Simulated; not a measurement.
Band-edge transport in semiconductors and insulators: InP (F-43m) under several functionals (unnamed code without spin-orbit coupling). The PBE cell:

```yaml
crystal:
  lattice:
    - [0.00000, 2.97955, 2.97955]
    - [2.97955, 0.00000, 2.97955]
    - [2.97955, 2.97955, 0.00000]
  atoms:
    - { symbol: In, position: [0.00000, 0.00000, 0.00000] }
    - { symbol: P, position: [0.25000, 0.25000, 0.25000] }
```

```csv
Functional,cell relaxed with,volume (Å³/atom),band gap,electron conductivity mass,hole conductivity mass,"Seebeck coefficient, n-type 1e19 cm⁻³"
PBE,PBE,26.45,0.44 eV,0.047 mₑ,0.51 mₑ,-40 μV/K
PBEsol,PBEsol,25.39,0.57 eV,0.056 mₑ,0.47 mₑ,-43 μV/K
r2SCAN,PBEsol,25.39,1.11 eV,0.089 mₑ,0.47 mₑ,-59 μV/K
HSE06,PBEsol,25.39,[?],[?],[?],[?]
```

Q: Given the cheaper levels, estimate the HSE06 row.

A: 
- HSE06, band gap: 1.45 eV
- HSE06, electron conductivity mass: 0.095 mₑ
- HSE06, hole conductivity mass: 0.46 mₑ
- HSE06, Seebeck coefficient, n-type 1e19 cm⁻³: -61 μV/K

For the band gap, PBE gives 0.44 eV and HSE06 1.45 eV: PBE lies 69 % below.

Masses are for dilute carriers at 300 K, harmonic means over directions unless an axis is named. Seebeck coefficients are for the stated density at 300 K, with one relaxation time for all states and whether or not that doping can be reached. Spin-orbit coupling is left out; it splits the top of the valence band, so hole values can change with it.
